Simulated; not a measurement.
# CdS: band gap against strain

CdS (wurtzite, P6_3mc, 23.850 Å³/atom at rest, c along z) under a strain ε along c (axis z), the other axes held. LDA in a plane-wave DFT program (PAW, default set), 420 eV, 9×9×5 Γ-centred mesh, Fermi-Dirac smearing 0.05 eV; ions are relaxed within the symmetry of each cell. Gaps are the smallest over the k-mesh and a band path, without spin-orbit coupling; in all rows the valence edge lies at Γ and the conduction edge at Γ.

Here s stands for strain and Eg for gap.

| strain (%) | gap (eV) |
|---|---|
| -3.00 | ? |
| -1.80 | 1.099 |
| -1.20 | 1.076 |
| -0.60 | 1.052 |
| 0.00 | 1.027 |

Taking a straight line for Eg over the 4 complete rows: Means: s -0.90000, Eg 1.0635. About the means, the sum of products is -0.072000 and the sum of squares of s is 1.8000; the slope is their ratio. Least squares gives Eg = 1.0275 - 0.04000·s. Residuals (row less fit): -0.0005, 0.0005, 0.0005, -0.0005; standard error 0.0007 (degrees of freedom: 2). Over these rows the gap moves by -4.0 ± 0.05 eV per unit strain.

**Question.** Predict the withheld Eg at s = -3.00 from the fit, and compare with the calculation.

**Answer.** Eg = 1.0275 - 0.04000 × (-3.0) = 1.1475 eV. The calculation gives 1.130 eV, 0.0175 eV below the prediction (17.0 % of the range of Eg in the table). The row lies outside the fitted rows, so this is an extrapolation. From the scatter of the fitted rows alone, a prediction at this place has a standard error of 0.0014 eV, so the miss is 12.5 times that.

One order more, fitted to all 6 runs of the series, follows each only within 0.003, well above the 0.0005 scatter of the rows near zero, so smooth curvature alone doesn't explain the miss. The slope seems to change between -1.80 and -3.00 %, as it would if another valence band became the highest at Γ: in wurtzite, strain along c shifts the p_z level against the p_x, p_y pair. The band edges' k-points wouldn't show such a swap. Rows are the converged runs of the series near zero and its far end; series whose fitted rows scatter by over a few per cent of the range, as at a crossing or softening among them, aren't shown in this form. Most that stay on the fit to the last digits aren't either.
